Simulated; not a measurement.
**A series of runs on a (100) slab of Pb (cut from a parent of space group no. 225; 4 atoms in the cell)**

```
CELL_PARAMETERS angstrom
      3.46884     0.00000     0.00000
     -3.46884     3.46884     0.00000
      0.00000     0.00000    23.48430
ATOMIC_POSITIONS crystal
  Pb 0.00000 0.00000 0.44689
  Pb 0.00000 0.50000 0.34065
  Pb 0.00000 0.00000 0.65935
  Pb 0.00000 0.50000 0.55311
```

Base run A: PBE, PAW files, self-consistent single point.

Its settings: basis.ecutwfc = 30.9 Ry; kpoints.mp_grid.grid = 11 11 1; hamiltonian.xc = pbe; hamiltonian.pseudopotentials = {kind: paw} (the program's default PAW files); scf.occupations.method = cold; scf.occupations.width = 0.0037 Ry; efield.axis = 3; efield.dipole_correction = true.

The starting cell comes from a database of computed structures (which also holds hypothetical and non-ambient phases and stackings), without a prior relaxation at this level. The slab is cut from that crystal, and its faces are unrelaxed. Its lattice was rescaled in the plane by a random factor within 2.5 % of one.

ΔF is the free energy per atom less that of run A. 

```csv
run,"kpoints.mp_grid.grid, scf.occupations.width",ΔF (meV/atom),largest force (eV/Å),TS (meV/atom),k-points
A,"11 11 1, 0.0037 Ry",0.00,0.531,0.5,21
B,"7 7 1, 0.0022 Ry",-16.2,0.432,0.4,10
C,"7 7 1, 0.0073 Ry",-16.9,0.440,1.3,10
D,"7 7 1, 0.022 Ry",-20.1,0.411,2.3,10
E,"9 9 1, 0.0022 Ry",-9.6,0.481,0.4,15
F,"9 9 1, 0.0073 Ry",-10.7,0.477,1.7,15
G,"9 9 1, 0.022 Ry",-10.6,0.516,-4.4,15
H,"11 11 1, 0.0022 Ry",0.13,0.538,0.1,21
I,"11 11 1, 0.0073 Ry",-0.38,0.518,0.3,21
J,"11 11 1, 0.022 Ry",0.30,0.489,0.2,21
K,"13 13 1, 0.0022 Ry",-10.7,0.384,-0.1,28
L,"13 13 1, 0.0073 Ry",-11.0,0.392,0.4,28
M,"13 13 1, 0.022 Ry",-12.0,0.423,1.7,28
```

Run K against A: The free energy falls by 10.7 meV/atom and the largest force goes from 0.531 to 0.384 eV/Å.

Run C against A: The free energy goes down by 16.9 meV/atom and the largest force goes from 0.531 to 0.440 eV/Å.

Keys are those of the program.
